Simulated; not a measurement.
**Step by step: energy of one form of Ca over another**

This concerns the energy of one form of Ca over another. The value is E(A) − E(B), in meV per atom.

A: Ca (diamond, Fd-3m), 2 atoms in the cell; this is a structure built by hand that this text hasn't matched to a measured one.
```
CELL_PARAMETERS angstrom
      0.00000     4.30256     4.30256
      4.30256     0.00000     4.30256
      4.30256     4.30256     0.00000
ATOMIC_POSITIONS crystal
  Ca 0.50000 0.50000 0.50000
  Ca 0.75000 0.75000 0.75000
```

B: Ca (fcc, Fm-3m), 1 atom in the cell. Conventional cell: a = 5.5263 Å, b = 5.5263 Å, c = 5.5263 Å, α = 90.00°, β = 90.00°, γ = 90.00°.

Setting: static, neutral cells (PAW) whose structures rest at the PBE level. The program runs with its default PAW set. Other levels take these structures. The lattices are those relaxed with PBE, so at other levels the solids can be strained, which adds to the spread. A D4 dispersion term was computed beside r2SCAN and is taken off here; LDA was run without one. No phonons were computed, so the higher form may be unstable once its symmetry is let go.

Total energies of the cells in eV, at zero smearing width. They compare only within one column; the weights balance every element.

```
cell             atoms  weight       r2SCAN          LDA
---------------  -----  ------  -----------  -----------
A: Ca (diamond)      2      +1  -3641.07002  -3542.91241
B: Ca (fcc)          1      −2  -1821.67356  -1772.58114
```

r2SCAN: (-3641.07002) − 2 × (-1821.67356) = 2.277 eV; dividing by 2 atoms gives 1139 meV/atom.

LDA: (-3542.91241) − 2 × (-1772.58114) = 2.250 eV; dividing by 2 atoms gives 1125 meV/atom.

What follows from the r2SCAN value: Against the thermal energy at 300 K, k_BT = 25.9 meV, the difference of 1138.5 meV per atom is 44 k_BT. To turn the order at 1000 K, where k_BT = 86.2 meV, the higher one would need 13 k_B per atom more entropy.
